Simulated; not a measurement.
Start of a relaxation of (Si)7/(AlP)7 zinc blende (110) superlattice on Si:

```
CELL_PARAMETERS angstrom
      3.86904     0.00000     0.00000
      0.00000     5.46735     0.00000
      0.00000     0.00000    27.25164
ATOMIC_POSITIONS crystal
  Si 0.00000 0.00000 0.00000
  Si 0.50000 0.25000 0.00000
  Si 0.50000 0.50000 0.07099
  Si 0.00000 0.75000 0.07099
  Si 0.00000 0.00000 0.14197
  Si 0.50000 0.25000 0.14197
  Si 0.50000 0.50000 0.21296
  Si 0.00000 0.75000 0.21296
  Si 0.00000 0.00000 0.28395
  Si 0.50000 0.25000 0.28395
  Si 0.50000 0.50000 0.35494
  Si 0.00000 0.75000 0.35494
  Si 0.00000 0.00000 0.42592
  Si 0.50000 0.25000 0.42592
  Al 0.50000 0.50000 0.49735
  P  0.00000 0.75000 0.49735
  Al 0.00000 0.00000 0.56922
  P  0.50000 0.25000 0.56922
  Al 0.50000 0.50000 0.64109
  P  0.00000 0.75000 0.64109
  Al 0.00000 0.00000 0.71296
  P  0.50000 0.25000 0.71296
  Al 0.50000 0.50000 0.78483
  P  0.00000 0.75000 0.78483
  Al 0.00000 0.00000 0.85670
  P  0.50000 0.25000 0.85670
  Al 0.50000 0.50000 0.92857
  P  0.00000 0.75000 0.92857
```

Level of theory: PBE (plane waves to 420 eV, PAW). Scalar-relativistic, without spin–orbit coupling. Its k-point mesh 6×5×1, Fermi–Dirac width 0.01 eV.

Held fixed: cell quantities a, b, angles; free forces relaxed under 0.02 eV/Å.

Task: What does it relax into, and how much energy is released?

Result: The energy falls by 0.171 eV, and the end has space group Pmm2, which the start had and the run cannot lower.

```
CELL_PARAMETERS angstrom
      3.86904     0.00000     0.00000
      0.00000     5.46735     0.00000
      0.00000     0.00000    27.26807
ATOMIC_POSITIONS crystal
  Si 0.00000 0.98740 0.00076
  Si 0.50000 0.23544 0.00015
  Si 0.50000 0.47708 0.07168
  Si 0.00000 0.72661 0.07054
  Si 0.00000 0.97838 0.14171
  Si 0.50000 0.22824 0.14234
  Si 0.50000 0.47818 0.21296
  Si 0.00000 0.72810 0.21296
  Si 0.00000 0.97838 0.28421
  Si 0.50000 0.22824 0.28358
  Si 0.50000 0.47708 0.35425
  Si 0.00000 0.72661 0.35539
  Si 0.00000 0.98740 0.42516
  Si 0.50000 0.23544 0.42577
  Al 0.50000 0.51019 0.49693
  P  0.00000 0.76734 0.49725
  Al 0.00000 0.02239 0.56898
  P  0.50000 0.27320 0.57012
  Al 0.50000 0.52117 0.64151
  P  0.00000 0.77280 0.64087
  Al 0.00000 0.02085 0.71296
  P  0.50000 0.27237 0.71296
  Al 0.50000 0.52117 0.78441
  P  0.00000 0.77280 0.78505
  Al 0.00000 0.02239 0.85694
  P  0.50000 0.27320 0.85581
  Al 0.50000 0.51019 0.92899
  P  0.00000 0.76734 0.92867
```
